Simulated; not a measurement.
Zinc-blende NaCl (model structure), treated with rVV10 (plane waves, PAW).

Settings: plane-wave cutoff 500 eV, 10×10×10 k mesh, gaussian smearing 0.02 eV, scalar-relativistic PAW data made under PBE.

Cell (relaxed at this level):

```yaml
crystal:
  lattice:
    - [0.00000, 3.07877, 3.07877]
    - [3.07877, 0.00000, 3.07877]
    - [3.07877, 3.07877, 0.00000]
  atoms:
    - { symbol: Na, position: [0.00000, 0.00000, 0.00000] }
    - { symbol: Cl, position: [0.25000, 0.25000, 0.25000] }
```

Question: Estimate the band gap that the calculation returns.

Answer: 
band gap: 4.53 eV (on the SCF k mesh)

Note: the relaxation could raise the start's symmetry but not lower it, so the cell can be a saddle point.

Static lattice: no zero-point or thermal effects.

Computing time: very roughly 16 core-seconds.

A model structure was made by putting elements into a prototype or built by hand; it is no filed structure, need not be a known phase, and can be a saddle point held by its symmetry.
